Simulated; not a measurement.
Terminations of the (110) surface of bcc Ta, measured from the surface 'clean 1x1'. Atoms come from or go to: Al: fcc Al, Au: fcc Au, Bi: rhombohedral Bi, Fe: bcc Fe, ferromagnetic, Ge: germanium, I: ½ I2(g), Ru: hcp Ru, Sn: beta tin, Ta: bcc Ta, V: bcc V. ΔE is the energy of forming the row's surface from that one (negative: more stable at these reservoirs); the vacuum level's shift is aligned on the shared bottom. No zero-point or thermal terms. These are constructed structures in small cells; real faces may alloy, dewet or reconstruct in larger ones, and not all known structures of the face are among them. Slabs of six planes before atoms are added or removed, Fermi-Dirac smearing of 0.1 eV. Bottom of the slabs: a bare face, its two planes held. Relaxed from the named starts with such symmetry as they have, on meshes of like density; energies extrapolated to zero smearing; no spin-orbit coupling, no U. Spin-polarised runs, if any, are marked in brackets, and their order is one that fits the cell; the others ran without spin. A dash marks a value that is undefined for that row (no clear gap, or no work function of a gapped slab) or was not read reliably on its mesh.

Computed with PBE (plane waves to 420 eV, PAW).

```tsv
surface	atoms added per 1x1	ΔE per 1x1 (eV)	shift of the vacuum level (eV)	work function (eV)
one row in 3 of the top plane missing	-0.333 Ta	0.35	-0.82	3.90
a pseudomorphic layer of Au in the host's stacking	+1 Au	[?]	-0.34	4.39
a pseudomorphic layer of Ge in the host's stacking	+1 Ge	-0.94	0.32	5.04
a cell of two sites (a+b, b-a) layer of I, one a cell, on the site that continues the host's stacking	+0.5 I	[?]	-1.36	3.37
a layer of Ru in place of the third plane	+1 Ru, -1 Ta	-0.38	0.10	4.84
a layer of V in place of the second plane [spin start, no net moment]	-1 Ta, +1 V	[?]	-0.04	4.68
p(2x2) layer of Bi, one a cell, on the site that continues the host's stacking	+0.25 Bi	-0.38	-0.16	4.56
a layer of Fe in place of the second plane [spin, 1.3 μB a cell]	+1 Fe, -1 Ta	[?]	-0.06	4.66
a layer of V in place of the third plane [spin start, no net moment]	-1 Ta, +1 V	0.16	0.07	4.79
one row in 2 of the top plane missing	-0.5 Ta	0.55	-0.99	3.73
a layer of Al in place of the third plane	+1 Al, -1 Ta	-0.30	0.09	4.82
a layer of Sn in place of the second plane	+1 Sn, -1 Ta	0.82	0.50	5.22
```

Question: Some entries are withheld; supply them.

Answer: 
- a pseudomorphic layer of Au in the host's stacking, ΔE per 1x1 (eV): -0.82
- a cell of two sites (a+b, b-a) layer of I, one a cell, on the site that continues the host's stacking, ΔE per 1x1 (eV): -1.03
- a layer of V in place of the second plane [spin start, no net moment], ΔE per 1x1 (eV): 0.14
- a layer of Fe in place of the second plane [spin, 1.3 μB a cell], ΔE per 1x1 (eV): 0.22
